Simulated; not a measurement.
ZnTe (F-43m) under hydrostatic pressure: electron conductivity mass by PBEsol with spin-orbit coupling, rigid bands (plane waves, PAW). The unloaded cell, whose axes the loads refer to:

```
ZnTe
1.0
    0.00000     3.03301     3.03301
    3.03301     0.00000     3.03301
    3.03301     3.03301     0.00000
Zn Te
1 1
Direct
  0.50000   0.50000   0.50000
  0.25000   0.25000   0.25000
```

```tsv
hydrostatic pressure (GPa)	volume per atom (Å³)	electron conductivity mass (mₑ)
-2	29.16	0.0753
0	27.90	0.0862
2	26.90	0.0949
5	25.71	0.106
10	24.20	?
```

Question: Fit a straight line to ln(electron conductivity mass) against the load over the rows given, and predict the row at 10 GPa.

Answer: The means are x̄ = 1.250 GPa and ȳ = -2.4092; Σ(x − x̄)(y − ȳ) = 1.287 and Σ(x − x̄)² = 26.75, so the slope is 4.81 % per GPa, and the rows given lie within 2.1 % of the line. At 10 GPa the line gives 0.137 mₑ; the calculation gives 0.358 mₑ, 62 % from it, so the trend bends or changes character over this range.

Masses are for dilute carriers at 300 K, harmonic means over directions unless an axis is named. Stresses and pressures are the targets of the relaxation. The structure type is held at every load. Geometry: cell and atoms relaxed with PBEsol.
